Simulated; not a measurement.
## MnP-type NiSi (0 0 1) on wurtzite ZnO (1 0 0) (film strained to the substrate, faces as cut)

A periodic stack without vacuum, MnP-type NiSi (0 0 1) on wurtzite ZnO (1 0 0) (film strained to the substrate, faces as cut): substrate slab Zn10O10, film Ni8Si6, surface cells [[0, 1], [-1, 0]] and [[1, 0], [0, 1]], film strained by -2.5 and +2.3 %, faces OZn/OZn and Ni/Ni as cut (like faces can put a slab off its formula).

The start was prepared with a machine-learned potential, and the result is one local minimum, with the in-plane cell held and forces under 0.04 eV/Å; the film can end far from its bulk form.

Computed with PBE (plane waves to 420 eV, PAW). Scalar-relativistic, without spin–orbit coupling; the runs are not spin-polarised; PBE gaps are too small against experiment. Its k-point mesh 6×10×1, Fermi–Dirac width 0.05 eV.

```
Quantity                                                                                                                                                                               Value
--------------------------------------------------------------------------------  ----------------------------------------------------------------------------------------------------------
interface area                                                                                                                                                                       17.4 Å²
period                                                                                                                                                                               24.91 Å
gaps between the outermost planes at the two interfaces                                                                                                                      1.75 and 1.64 Å
Ni–Zn contacts across the interfaces within 1.22 times the sum of covalent radii                                                                                              4, mean 2.63 Å
Ni–O contacts across the interfaces within 1.22 times the sum of covalent radii                                                                                               2, mean 1.92 Å
estimate of the barrier                                                           withheld, since the Fermi level falls at or inside a band of the host, which a slab this thin can't settle
```

```
CELL_PARAMETERS angstrom
      5.27943    -0.00497     0.38980
     -0.00342     3.27835     0.08763
     -0.33939    -0.68179    24.94544
ATOMIC_POSITIONS crystal
  Zn 0.71490 0.59826 0.07034
  Zn 0.21493 0.09781 0.02968
  O  0.09457 0.59832 0.07010
  O  0.59879 0.09780 0.03290
  Zn 0.68434 0.09864 0.18454
  Zn 0.19526 0.59840 0.14621
  O  0.06339 0.09883 0.18387
  O  0.57437 0.59825 0.14607
  Zn 0.65089 0.59913 0.29865
  Zn 0.16211 0.09893 0.26016
  O  0.03007 0.59936 0.29776
  O  0.54127 0.09876 0.26026
  Zn 0.61869 0.09975 0.41282
  Zn 0.12926 0.59952 0.37389
  O  0.99701 0.09993 0.41135
  O  0.50828 0.59942 0.37464
  Zn 0.56855 0.60064 0.52893
  Zn 0.09567 0.10016 0.48754
  O  0.95737 0.60058 0.52220
  O  0.47237 0.10024 0.48904
  Ni 0.86002 0.09932 0.73733
  Ni 0.36669 0.09916 0.71065
  Ni 0.42009 0.59862 0.62789
  Ni 0.91876 0.59859 0.59910
  Si 0.70783 0.09884 0.64696
  Si 0.16732 0.10009 0.79856
  Si 0.54018 0.59962 0.76286
  Si 0.06363 0.59879 0.68271
  Ni 0.78371 0.10036 0.96381
  Ni 0.28126 0.10091 0.93065
  Ni 0.33889 0.60041 0.85076
  Ni 0.84719 0.60057 0.82462
  Si 0.64398 0.10102 0.87825
  Si 0.99449 0.60039 0.91547
```
